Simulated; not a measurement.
The boundary is one mirror-built cell; no search for the lowest one was made.

System: mirror twin boundary on (112) in Zr (P6_3/mmc), in-plane lattice of the filed cell; relaxed on a coarser mesh with the in-plane cell held.

Input:

```yaml
crystal:
  lattice:
    - [5.61051, 0.00000, 0.00000]
    - [0.00000, 6.10282, 0.00000]
    - [0.00000, 0.00000, 38.74918]
  atoms:
    - { symbol: Zr, position: [0.43088, 0.23756, 0.02575] }
    - { symbol: Zr, position: [0.56912, 0.73756, 0.02575] }
    - { symbol: Zr, position: [0.92104, 0.09468, 0.06508] }
    - { symbol: Zr, position: [0.07896, 0.59468, 0.06508] }
    - { symbol: Zr, position: [0.41915, 0.96312, 0.09907] }
    - { symbol: Zr, position: [0.58085, 0.46312, 0.09907] }
    - { symbol: Zr, position: [0.92037, 0.82365, 0.13465] }
    - { symbol: Zr, position: [0.07963, 0.32365, 0.13465] }
    - { symbol: Zr, position: [0.41705, 0.68618, 0.16980] }
    - { symbol: Zr, position: [0.58295, 0.18618, 0.16980] }
    - { symbol: Zr, position: [0.91705, 0.54532, 0.20512] }
    - { symbol: Zr, position: [0.08295, 0.04532, 0.20512] }
    - { symbol: Zr, position: [0.41705, 0.40446, 0.24044] }
    - { symbol: Zr, position: [0.58295, 0.90446, 0.24044] }
    - { symbol: Zr, position: [0.91705, 0.26360, 0.27575] }
    - { symbol: Zr, position: [0.08295, 0.76360, 0.27575] }
    - { symbol: Zr, position: [0.41705, 0.12274, 0.31107] }
    - { symbol: Zr, position: [0.58295, 0.62274, 0.31107] }
    - { symbol: Zr, position: [0.91705, 0.98187, 0.34638] }
    - { symbol: Zr, position: [0.08295, 0.48187, 0.34638] }
    - { symbol: Zr, position: [0.41794, 0.84363, 0.38169] }
    - { symbol: Zr, position: [0.58206, 0.34363, 0.38169] }
    - { symbol: Zr, position: [0.92037, 0.70429, 0.41685] }
    - { symbol: Zr, position: [0.07963, 0.20429, 0.41685] }
    - { symbol: Zr, position: [0.41915, 0.56482, 0.45243] }
    - { symbol: Zr, position: [0.58085, 0.06482, 0.45243] }
    - { symbol: Zr, position: [0.92104, 0.43326, 0.48642] }
    - { symbol: Zr, position: [0.07896, 0.93326, 0.48642] }
    - { symbol: Zr, position: [0.43088, 0.29038, 0.52575] }
    - { symbol: Zr, position: [0.56912, 0.79038, 0.52575] }
    - { symbol: Zr, position: [0.07896, 0.93326, 0.56508] }
    - { symbol: Zr, position: [0.92104, 0.43326, 0.56508] }
    - { symbol: Zr, position: [0.58085, 0.06482, 0.59907] }
    - { symbol: Zr, position: [0.41915, 0.56482, 0.59907] }
    - { symbol: Zr, position: [0.07963, 0.20429, 0.63465] }
    - { symbol: Zr, position: [0.92037, 0.70429, 0.63465] }
    - { symbol: Zr, position: [0.58206, 0.34363, 0.66981] }
    - { symbol: Zr, position: [0.41794, 0.84363, 0.66981] }
    - { symbol: Zr, position: [0.08295, 0.48187, 0.70512] }
    - { symbol: Zr, position: [0.91705, 0.98187, 0.70512] }
    - { symbol: Zr, position: [0.58295, 0.62274, 0.74043] }
    - { symbol: Zr, position: [0.41705, 0.12274, 0.74043] }
    - { symbol: Zr, position: [0.08295, 0.76360, 0.77575] }
    - { symbol: Zr, position: [0.91705, 0.26360, 0.77575] }
    - { symbol: Zr, position: [0.58295, 0.90446, 0.81107] }
    - { symbol: Zr, position: [0.41705, 0.40446, 0.81107] }
    - { symbol: Zr, position: [0.08295, 0.04532, 0.84638] }
    - { symbol: Zr, position: [0.91705, 0.54532, 0.84638] }
    - { symbol: Zr, position: [0.58295, 0.18618, 0.88170] }
    - { symbol: Zr, position: [0.41705, 0.68618, 0.88170] }
    - { symbol: Zr, position: [0.07963, 0.32365, 0.91685] }
    - { symbol: Zr, position: [0.92037, 0.82365, 0.91685] }
    - { symbol: Zr, position: [0.58085, 0.46312, 0.95243] }
    - { symbol: Zr, position: [0.41915, 0.96312, 0.95243] }
    - { symbol: Zr, position: [0.07896, 0.59468, 0.98642] }
    - { symbol: Zr, position: [0.92104, 0.09468, 0.98642] }
```

Zero-bias coherent transport, averaged over 0.1 eV about the Fermi level.

Values are means of three energies within 0.05 eV of the Fermi level, on a potential converged at a Fermi-Dirac width of 0.05 eV. Resistances leave out the leads' Sharvin resistance. Spin-orbit coupling is left out.

Compute, with PBE, the specific resistance of the junction and the share of channels that pass.

AR = 2.2 × 10⁻¹⁵ Ω m²; 46 % of the channels of the narrower lead pass.
